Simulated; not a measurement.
The reference is SnO₂ in the rutile structure (space group P4_2/mnm, No. 136; a = 4.769 Å, c = 3.212 Å). Axes: x, y, z lie along a, b, c of the conventional cell.

Calculations: PBEsol (PAW; 420 eV plane waves; spin-orbit coupling left out).

Strains are applied to the cell and any free atomic positions relax.

One change was made to it. Results:

```json
[
 {"quantity": "energy relative to the base (free energy F)", "base": "0 meV/atom", "after": "+7.5 meV/atom"},
 {"quantity": "band gap", "base": "0.92 eV", "after": "1.13 eV"},
 {"quantity": "pressure (mean of the normal stresses, compression positive)", "base": "0.00 GPa", "after": "4.12 GPa"}
]
```

**Question.** Which change produced these results?
A) strain tensor (xx, yy, zz, yz, xz, xy) = (−1.01, −0.28, −0.67, +0.87, +1.56, +0.16) %
B) isotropic strain +3.67 %
C) strain tensor (xx, yy, zz, yz, xz, xy) = (+0.50, +1.55, −3.50, −0.08, +0.79, +0.36) %
D) uniaxial strain ε_zz = −0.67 %

**Answer.** A, strain tensor (xx, yy, zz, yz, xz, xy) = (−1.01, −0.28, −0.67, +0.87, +1.56, +0.16) %. For comparison, the band gap in the other runs: isotropic strain +3.67 % gives zero; strain tensor (xx, yy, zz, yz, xz, xy) = (+0.50, +1.55, −3.50, −0.08, +0.79, +0.36) % gives 1.21 eV; uniaxial strain ε_zz = −0.67 % gives 1.01 eV.

No phonon test of stability was made. All final runs are without spin polarisation. Gaps under 0.05 eV, about the width of the smearing, are given as zero. A zero or small gap of SnO2 under isotropic strain +3.67 % can be the functional's error rather than a property of the material.
